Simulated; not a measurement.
Starting geometry of a relaxation of a model of amorphous Si$_{24}$O$_{49}$Mg, as a machine-learned potential (CHGNet) left it. It is a model cell: composition and starting density were chosen by hand, and all elements were melted together.

```
MgO49Si24
1.0
   10.35630     0.00000     0.00000
    0.00000    10.35630     0.00000
    0.00000     0.00000    10.35630
Si O Mg
24 49 1
Cartesian
  1.53145   7.89045   5.67900
  1.73634   1.39552   3.52315
  3.84654   2.22118   5.69963
  4.25513   7.07405   4.26076
  6.58141   2.03866   4.46887
  5.04463  10.32164   7.57732
  0.67294   3.89184   2.35703
  8.55154   3.75816   6.28572
 10.09163   5.82954   4.40953
  2.37976   7.10481   8.33596
 10.18028   1.67732   8.01112
  4.16433   5.44410   1.82481
  6.41553   5.00986   0.87455
  7.35244  10.05171   5.98419
  1.17727   9.72878   1.34115
  3.74172   9.24452  10.05324
  6.43592   5.23170   8.15935
  5.87058   7.67797   6.54356
  1.85269   5.07890  10.19923
  9.58145   1.33437  10.26401
  0.11732   0.24709   5.59887
  5.80320   8.14888   1.85025
  3.48202   4.40867   7.78609
  8.16372   2.99145   1.98963
  7.62603   4.67222   7.25163
  9.33158   4.64527   5.22381
  3.13176   3.45840   6.50730
  0.65405   6.55227   5.55857
 10.23458   0.35813   0.99605
  3.49285   7.83255   9.26773
  7.63308   2.69400   5.49461
  3.94478   5.70074   3.39109
  1.75023   8.15833   7.28519
  6.56802   0.42097   4.73124
  3.11059   5.95108   7.42429
  7.66748   4.54663   1.74228
  9.61264   3.14702   2.65199
  7.18018   8.42733   5.92130
  0.32635   1.29593   4.36989
  0.84541   5.10724   3.40026
  9.59017   2.94229   7.21195
  5.09839   4.32164   8.01395
  7.33139   8.42756   1.69638
  4.24223   1.13968   6.83075
  0.76692   9.20461   5.13368
  9.10215   6.77811   3.64054
  5.13535   2.71476   4.81050
  8.34961   2.18107   0.58591
  0.77511   0.82481   6.99586
  1.28895   6.31870   9.29184
  1.95055   0.08087   2.61491
  2.69230   4.06656   9.19674
  7.05120   2.27245   2.92582
  5.09195   8.10502   3.31951
  0.72577   4.40240   0.79138
  4.74825   8.93982   0.92946
  0.55924   8.29527   1.60377
  8.90593   0.05216   5.91040
  4.77572   8.84840   6.88941
  9.05559   0.71027   8.81280
  2.90899   5.75410   0.91615
  4.54424  10.30662   9.11215
  2.90204   7.74624   4.80520
  2.30459   9.83760   0.14131
  1.81247   2.74947   2.60413
  5.56507   6.44193   1.37416
  0.42842   2.20392   9.46529
  6.23018   6.81940   7.87581
  6.65094   0.22562   7.37763
  5.04890   4.16247   1.28656
  2.88395   1.47785   4.65438
  5.24254   6.62236   5.47290
  6.88306   5.13896   9.72295
  9.13231   7.97936   2.21993
```

Level of theory: PBE, scalar-relativistic without spin-orbit coupling (plane waves to 420 eV, PAW). Sampling: the zone centre alone; Fermi-Dirac width 0.02 eV; no spin polarisation. The cell may change its shape at fixed volume.

Neighbours within Si-Si 2.60 Å, Si-O 1.94 Å, Si-Mg 2.82 Å, O-O 1.58 Å, O-Mg 2.48 Å, Mg-Mg 3.19 Å count as bonded. Two cations that share two anions don't count as bonded, nor two that share one unless they lie closer than Si-Si 2.38 Å, Si-Mg 2.74 Å, Mg-Mg 3.10 Å.

Task: What does the relaxation do?

Result: The energy falls by 8 meV/atom in 18 steps, and the largest force component goes from 0.42 to 0.028 eV/Å. The run converged. Stress components of up to 2.4 GPa stay. Mean coordination at one set of cut-offs (metal atoms count anions alone where O, N, F or Cl are present): Si 4.00 to 4.00, O 2.02 to 2.02, Mg 3.00 to 3.00.

Task: Which 12 atoms move most, and how (Å, apart from the cell's own change and a common shift)?

Result: 
```csv
atom,dx,dy,dz
O28,-0.40,0.52,-0.14
O57,-0.08,0.15,0.62
O45,0.48,0.32,0.19
O26,0.46,0.00,0.34
O47,0.27,-0.06,0.49
O46,-0.32,-0.41,0.09
O41,-0.29,0.09,0.36
O64,0.02,-0.41,0.18
O31,0.42,-0.08,-0.10
O25,-0.21,0.02,-0.38
O71,0.22,0.28,-0.22
O44,-0.29,-0.25,-0.13
```
